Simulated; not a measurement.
Take ZrN in the rock salt structure (space group Fm-3m, No. 225; a = 4.553 Å) as the base.

Structures relaxed with the program, PBEsol, PAW, cutoff 420 eV, no spin-orbit coupling, earlier PAW set.

Base:

Simulated powder pattern, Cu Kα1, λ = 1.54056 Å (kinematic, ideal powder, no thermal factors, no anomalous dispersion; the 8 strongest lines at most, above 2 %, up to 2θ = 90°):

```csv
2θ (°),I/Imax (%),hkl
34.08,100,(111)
39.56,89,(200)
57.18,57,(220)
68.27,42,(311)
71.76,19,(222)
85.18,9.0,(400)
```

Modification: Y takes the place of Zr on all its sites, then cell and atoms are relaxed.

**Question.** Predict the new powder pattern.

**Answer.** 
Simulated powder pattern, Cu Kα1, λ = 1.54056 Å (kinematic, ideal powder, no thermal factors, no anomalous dispersion; the 8 strongest lines at most, above 2 %, up to 2θ = 90°):

| 2θ (°) | I/Imax (%) | hkl |
|---|---|---|
| 31.89 | 100 | (111) |
| 36.99 | 93 | (200) |
| 53.31 | 61 | (220) |
| 63.48 | 44 | (311) |
| 66.66 | 20 | (222) |
| 78.76 | 9.3 | (400) |
| 87.48 | 20 | (331) |

The indices refer to each structure's own conventional cell; one index is shown for lines that coincide.

Stability against distortions was not tested. The final runs are not spin-polarised. An odd electron count without spin: ZrN.
